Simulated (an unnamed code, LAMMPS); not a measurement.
**Ge well of 20 atomic layers along [001] in random Si0.2Ge0.8, interfaces graded over 4 layers**

Cell 17.11 × 17.11 × 63.25 Å, Si85Ge707, 792 atoms. Prepared with Tersoff's 1989 multicomponent potential (SiCGe.tersoff) run with LAMMPS: minimisation of the atoms' positions in this fixed cell, which the potential finds stretched (pressure -3.2 GPa). 

That structure was relaxed on for 2 steps in the same fixed cell, so that any change of lattice constant is left out, with PBE, support functions at accuracy medium on the grid of 370 eV in the unnamed code. Basis: localised support functions (accuracy medium) on a full density matrix. k-points: zone centre alone; occupations: Fermi-Dirac, 0.010 eV; spin polarisation not allowed. Spin-orbit coupling is left out.

Question: What does DFT change in the classical structure?

Answer: The energy falls by 0.3 meV an atom over 2 steps; atoms move by 0.023 Å root mean square, 0.05 Å at most. Forces of about 0.02 eV/Å remain on some atoms, so this is a partial relaxation and not yet the DFT minimum.
| quantity | classical minimum | after DFT steps |
|---|---|---|
| 4-fold atoms (%) | 100.0 | 100.0 |
| spread of bond angles (°) | 0.7 | 0.9 |
